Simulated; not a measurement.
Band gap (eV)

Cell A: BaZrO3 (cubic perovskite, Pm-3m), 5 atoms in the cell, k-point mesh 8×8×8 on the run's own vectors. Conventional cell: a = b = c = 4.2268 Å, α = β = γ = 90.00°.

Cell B: KTaO3 (cubic perovskite, Pm-3m), 5 atoms in the cell, k-point mesh 8×8×8 on the run's own vectors. Conventional cell: a = b = c = 4.024 Å, α = β = γ = 90.00°.

Cell C: SrTiO3 (cubic perovskite, Pm-3m), 5 atoms in the cell; spin state with PBE: run without spin, k-point mesh 10×10×10 on the run's own vectors. Conventional cell: a = b = c = 3.936 Å, α = β = γ = 90.00°.

All numbers come from an electronic-structure code, plane waves with PAW, the program's default PAW set, cutoff 420 eV, 500 eV for r2SCAN. The structures are at rest with PBE; other levels are single points on them. Neutral cells; Fermi-Dirac smearing of at most 0.05 eV in the solids, energies taken to zero width. The lattices are those relaxed with PBE, so at other levels the solids can be strained, which adds to the spread. Cells are local rest points, mostly with their start's symmetry. Spin-orbit coupling is left out. A dispersion term ran beside these levels; it doesn't touch the electrons. Gaps are highest filled to lowest empty Kohn-Sham level on the run's k-point mesh, states of defects and surfaces included; edges off the mesh make the true gap smaller, and under 0.08 eV counts as none.

```
system              PBE           r2SCAN
------  ---------------  ---------------
A       3.18 (indirect)                ?
B       2.16 (indirect)                ?
C       1.84 (indirect)  2.21 (indirect)
```

Q: Some entries are withheld; supply them.

A: 
- A, r2SCAN: 3.69 (indirect)
- B, r2SCAN: 2.56 (indirect)
